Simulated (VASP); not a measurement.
# K2S: energy against strain

K2S (antifluorite, Fm-3m, 34.589 Å³/atom and stress up to 0.06 GPa in the relaxed cell, cube axes along x, y and z) under a strain ε along a cube axis (axis z), the other axes held. PBE in VASP (plane waves, PAW), 480 eV, 8×8×8 Γ-centred mesh, Gaussian smearing 0.05 eV; ions are relaxed, or left where forces stay under 0.02 eV/Å, within the symmetry of each cell.

Here s stands for strain and y for E less E0.

```
strain (%)  E less E0 (meV/atom)
----------  --------------------
-1.50                       1.13
-1.00                       0.56
-0.50                       0.19
0.00                        0.00
0.50                        0.00
1.00                        0.19
1.50                        0.56
3.00                           ?
```

The 7 complete rows are fitted with a parabola, y against s. Least squares gives y = 0.000 - 0.1886·s + 0.3752·s². Residuals (row less fit): 0.003, -0.004, 0.002, 0.000, 0.001, 0.003, -0.001; standard error 0.003 (degrees of freedom: 4). Twice the quadratic coefficient over the volume, 2 × 0.3752 meV × 10⁴ × 0.1602 / 34.589 Å³, is the elastic constant C11 = 34.8 ± 0.1 GPa (± standard error of the fit, which holds the terms cut off).

### Question
Predict the withheld y at s = 3.00 from the fit, and compare with the calculation.

### Answer
y = 0.000 - 0.1886 × 3.0 + 0.3752 × 3.0² = 2.811 meV/atom. The calculation gives 2.73 meV/atom, 0.081 meV/atom below the prediction (3.0 % of the calculated value). The row lies outside the fitted rows, so this is an extrapolation. The scatter of the fitted rows lies at the last printed digit.

A polynomial of degree 3 through the 12 other runs of the series gives 2.73 there, so most of the miss is curvature that the fit leaves out. Rows are the converged runs of the series near zero and its far end, less any whose ions stayed unrelaxed beside relaxed ones; series whose fitted rows scatter by over a few per cent of the range, as at a crossing or softening among them, aren't shown in this form. Most that stay on the fit to the last digits aren't either.
